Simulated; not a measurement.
**Effect of tensor shear ε_xy = +2.94 % on ZnCu2SnSe4**

Consider ZnCu2SnSe4 (space group I-4, No. 82; a = 5.764 Å, c = 11.526 Å). Axes: x, y, z lie along a, b, c of the conventional cell.

Perturbation: a pure shear with ε_xy = ε_yx = 0.0294, atoms relaxed at fixed cell.

The values are results of plane-wave PAW DFT at the PBE level (unnamed code 420 eV), no SOC, not measurements. Γ-centred 8×8×8 mesh, Fermi–Dirac width 0.05 eV.

- Volume per atom: 23.91 Å³ (base 23.93 Å³)
- Shortest interatomic distance: 2.424 Å (base 2.433 Å)
- Energy relative to the base (free energy F): +8.7 meV/atom
- Pressure (mean of the normal stresses, compression positive): 0.0 GPa (base 0.0 GPa)
- Band gap: zero (base zero)
- Largest internal atomic displacement: 0.038 Å
- Stress (xx, yy, zz, yz, xz, xy; compression positive): (0.0, 0.0, 0.0, 0.0, 0.0, -2.0) GPa (rough)

Final structure:

```yaml
crystal:
  lattice:
    - [-2.79710, 2.79710, 5.76298]
    - [2.79710, -2.79710, 5.76298]
    - [2.96655, 2.96655, -5.76298]
  atoms:
    - { symbol: Cu, position: [0.99742, 0.99742, 0.00000] }
    - { symbol: Cu, position: [0.74670, 0.24670, 0.50000] }
    - { symbol: Zn, position: [0.24760, 0.74760, 0.50000] }
    - { symbol: Sn, position: [0.49729, 0.49729, 0.00000] }
    - { symbol: Se, position: [0.64182, 0.63185, 0.52872] }
    - { symbol: Se, position: [0.10313, 0.11311, 0.47128] }
    - { symbol: Se, position: [0.37319, 0.90167, 0.00882] }
    - { symbol: Se, position: [0.89285, 0.36437, 0.99118] }
```

Cost of the whole job for the changed cell (relaxation, final SCF and bands): around 30 core-minutes (rough).

A case with no gap was solved on a k-mesh chosen for an insulator, which is coarse for it. Without a gap, meshes like the base's 8×8×8 leave anisotropic stresses uncertain by several tenths of a GPa, and small strain energies with them. The cells carry an imposed strain or load. Stability against distortions was not tested. All final runs are without spin polarisation. Gaps under 0.05 eV, about the width of the smearing, are given as zero. A zero or small gap of ZnCu2SnSe4 can be the functional's error rather than a property of the material.
